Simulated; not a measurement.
A 136-atom cell of Cu interstitial in Bi2Se3, charge +1, off equilibrium (a step of a relaxation). Calculation: PBE-D3(BJ), PAW (plane waves to 420 eV). 2×2×1 Γ-centred k-points, no spin polarisation. The relaxation began from host sites, with small random moves. Other starts of this defect can end lower.

```
136
Lattice="12.433 0.000 0.000 -6.217 10.767 0.000 0.000 0.000 28.441" Properties=species:S:1:pos:R:3 pbc="T T T"
Bi    -0.008    -0.004    11.403
Bi     0.001    -0.005    17.048
Bi     0.037     2.393     1.968
Bi    -0.005     2.419     7.506
Bi     2.068     1.204    20.880
Bi     2.075     1.189    26.516
Se     0.008    -0.001     0.004
Se    -0.042    -0.015     6.025
Se    -0.002    -0.002    22.465
Se     0.007     2.395    12.981
Se    -0.002     2.385    18.964
Se     0.004     2.398    24.953
Se     2.100     1.218     3.544
Se     2.073     1.188     9.484
Se     2.080     1.200    15.464
Bi    -2.070     3.598    11.403
Bi    -2.067     3.583    17.037
Bi    -2.075     5.974     1.923
Bi    -2.064     5.979     7.558
Bi    -0.008     4.788    20.878
Bi    -0.005     4.793    26.519
Se    -2.073     3.591     0.009
Se    -2.096     3.637     6.013
Se    -2.064     3.592    22.454
Se    -2.081     5.984    12.976
Se    -2.073     5.974    18.965
Se    -2.065     5.987    24.946
Se     0.045     4.767     3.531
Se     0.000     4.779     9.475
Se    -0.005     4.790    15.460
Bi    -4.150     7.183    11.396
Bi    -4.152     7.181    17.044
Bi    -4.146     9.566     1.914
Bi    -4.149     9.565     7.564
Bi    -2.064     8.370    20.881
Bi    -2.064     8.378    26.524
Se    -4.146     7.183     0.008
Se    -4.136     7.180     5.982
Se    -4.149     7.180    22.464
Se    -4.140     9.570    12.968
Se    -4.137     9.569    18.966
Se    -4.144     9.569    24.937
Se    -2.069     8.370     3.488
Se    -2.071     8.366     9.482
Se    -2.075     8.377    15.474
Bi     4.149    -0.001    11.393
Bi     4.147    -0.002    17.049
Bi     4.138     2.397     1.925
Bi     4.151     2.399     7.557
Bi     6.223     1.197    20.887
Bi     6.220     1.190    26.526
Se     4.151     0.003     0.005
Se     4.143     0.001     5.976
Se     4.149     0.007    22.454
Se     4.148     2.396    12.984
Se     4.149     2.400    18.964
Se     4.150     2.390    24.939
Se     6.222     1.194     3.502
Se     6.216     1.188     9.479
Se     6.217     1.195    15.475
Bi     2.076     3.594    11.395
Bi     2.064     3.591    17.037
Bi     2.067     5.974     1.921
Bi     2.076     5.990     7.560
Bi     4.144     4.794    20.879
Bi     4.143     4.777    26.521
Se     2.069     3.597     0.001
Se     2.021     3.584     6.015
Se     2.079     3.595    22.456
Se     2.071     5.977    12.983
Se     2.069     5.977    18.954
Se     2.070     5.979    24.938
Se     4.152     4.783     3.500
Se     4.144     4.778     9.485
Se     4.144     4.784    15.474
Bi    -0.001     7.184    11.408
Bi    -0.005     7.172    17.044
Bi    -0.003     9.577     1.926
Bi    -0.005     9.565     7.565
Bi     2.076     8.367    20.884
Bi     2.077     8.378    26.514
Se     0.009     7.181     0.001
Se    -0.004     7.171     5.989
Se     0.004     7.179    22.449
Se     0.008     9.568    12.973
Se     0.007     9.575    18.965
Se    -0.007     9.566    24.945
Se     2.066     8.370     3.500
Se     2.074     8.382     9.485
Se     2.073     8.384    15.466
Bi     8.288    -0.009    11.400
Bi     8.293    -0.004    17.047
Bi     8.285     2.385     1.920
Bi     8.287     2.397     7.552
Bi    10.370     1.197    20.881
Bi    10.356     1.189    26.518
Se     8.280     0.000     0.000
Se     8.296    -0.005     5.985
Se     8.289    -0.002    22.447
Se     8.289     2.401    12.978
Se     8.281     2.390    18.959
Se     8.294     2.389    24.952
Se    10.411     1.164     3.497
Se    10.366     1.202     9.485
Se    10.353     1.198    15.462
Bi     6.216     3.598    11.404
Bi     6.216     3.583    17.034
Bi     6.212     5.988     1.925
Bi     6.222     5.979     7.566
Bi     8.282     4.781    20.877
Bi     8.284     4.778    26.523
Se     6.210     3.594     0.004
Se     6.225     3.589     5.989
Se     6.226     3.588    22.456
Se     6.216     5.975    12.970
Se     6.221     5.987    18.967
Se     6.223     5.987    24.944
Se     8.282     4.782     3.491
Se     8.292     4.779     9.486
Se     8.285     4.788    15.473
Bi     4.138     7.175    11.406
Bi     4.148     7.181    17.048
Bi     4.147     9.570     1.912
Bi     4.153     9.570     7.560
Bi     6.209     8.376    20.877
Bi     6.209     8.375    26.526
Se     4.151     7.184    -0.002
Se     4.138     7.184     5.989
Se     4.141     7.176    22.464
Se     4.150     9.578    12.976
Se     4.145     9.566    18.969
Se     4.153     9.570    24.947
Se     6.220     8.374     3.504
Se     6.215     8.383     9.478
Se     6.209     8.373    15.470
Cu     0.047     2.359     4.727
```

Problem. Which atoms (counted from 1) feel the largest forces, and how much energy is released by the end of this relaxation?

Solution. 
```tsv
atom	Fx	Fy	Fz	size (eV/Å)
Bi4	-0.20	-0.13	1.55	1.57
Bi3	-0.07	0.00	-1.30	1.30
Se23	0.12	-0.25	-0.56	0.62
Se8	0.25	0.12	-0.55	0.62
Se68	0.31	0.07	-0.50	0.59
Bi124	-0.41	-0.07	0.33	0.53
```
Relaxation lowers the energy by 0.48 eV.
